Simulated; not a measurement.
SnO2 (P4_2/mnm), PBEsol, rigid bands: N_c = 1.91e18 cm⁻³ at 300 K and an electron conductivity mass of 0.197 mₑ along x (a = (4.77, 0.00, 0.00) Å; b = (0.00, 4.77, 0.00) Å; c = (0.00, 0.00, 3.21) Å).

### Question
For 1e16 electrons per cm³ at 300 K, place the Fermi level, estimate the Seebeck coefficient of a parabolic band with constant τ, and give mobility and conductivity for τ = 20 fs.

### Answer
The level lies k_BT ln(N_c/n) = 0.136 eV below the conduction-band minimum. S ≈ −(k_B/e)[ln(N_c/n) + 5/2] = -668 μV/K, against -671 μV/K from the full bands (mean over directions). μ = eτ/m = 179 cm²/(V·s) and σ = neμ = 0.286 S/cm. τ is assumed, not computed.

Band transport and this doping are assumed; polarons and phonon drag are left out. Spin-orbit coupling is left out.
